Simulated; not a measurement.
**A computed series for PbF2: pressure series**

The parent structure is PbF2 in the fluorite structure (space group Fm-3m, No. 225; a = 5.8986 Å).

Cell and atoms are relaxed at each pressure.

All numbers come from an electronic-structure code, PBEsol, PAW, cutoff 420 eV, no SOC.

| case | smallest direct gap | shortest interatomic distance |
|---|---|---|
| base | 4.46 eV | 2.554 Å |
| pressure −2 GPa | 4.46 eV | 2.578 Å |
| pressure −1 GPa | 4.46 eV | 2.566 Å |
| pressure 0.3 GPa | 4.46 eV | 2.551 Å |
| pressure 0.7 GPa | 4.46 eV | 2.547 Å |
| pressure 1.5 GPa | 4.45 eV | ___ |
| pressure 3 GPa | 4.45 eV | ___ |
| pressure 5 GPa | ___ | 2.506 Å |
| pressure 7.5 GPa | 4.43 eV | 2.486 Å |
| pressure 10 GPa | 4.42 eV | 2.468 Å |

Problem. Fill in the withheld entries from the trend.

Solution. 
- pressure 1.5 GPa, shortest interatomic distance: 2.538 Å
- pressure 3 GPa, shortest interatomic distance: 2.524 Å
- pressure 5 GPa, smallest direct gap: 4.44 eV

Spin-orbit coupling, missing from the scalar runs, can matter with Pb. Load acts through the strain it causes; cell and atoms are relaxed under it. Stability against distortions was not tested. Competing high-pressure phases were not computed.
